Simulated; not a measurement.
CdSe, response to strain

Consider CdSe in the zinc blende structure (space group F-43m, No. 216; a = 6.133 Å). Axes: x, y, z lie along the cube axes.

Strains are applied to the cell and any free atomic positions relax; under biaxial strain the out-of-plane vector relaxes too; under stress the whole cell relaxes.

Computed with an electronic-structure code, r2SCAN, PAW, cutoff 500 eV, scalar-relativistic without spin-orbit coupling.

Notes on the quantities. energy relative to the base: free energy F; pressure: mean of the normal stresses.

| case | energy relative to the base | shortest interatomic distance | pressure |
|---|---|---|---|
| base | 0 meV/atom | 5.019 bohr | 0.01 GPa |
| biaxial strain −0.20 %, plane normal [110] | +0.1 meV/atom | 5.014 bohr | 0.11 GPa |
| biaxial strain +3.82 %, plane normal [110] | +20 meV/atom | 5.067 bohr | -1.98 GPa |
| isotropic strain −0.59 % | +1.5 meV/atom | 4.989 bohr | 0.96 GPa |
| isotropic strain +0.56 % | +1.3 meV/atom | 5.047 bohr | -0.83 GPa |
| isotropic strain +1.24 % | +6.1 meV/atom | 5.081 bohr | -1.75 GPa |
| uniaxial strain ε_zz = +0.70 % | +0.3 meV/atom | 5.030 bohr | -0.35 GPa |
| uniaxial stress, 2 GPa compression along x | (withheld) | (withheld) | – |
| tensor shear ε_xz = −2.31 % | +4.3 meV/atom | 5.009 bohr | -0.02 GPa |
| uniaxial stress, 0.5 GPa tension along z | +0.8 meV/atom | 5.025 bohr | – |

Some entries are withheld; estimate them.


- uniaxial stress, 2 GPa compression along x, energy relative to the base: +34 meV/atom
- uniaxial stress, 2 GPa compression along x, shortest interatomic distance: 5.011 bohr

A biaxial case was relaxed in a doubled cell and then solved in the primitive one. Beyond what the load breaks, stability against distortions was not tested.
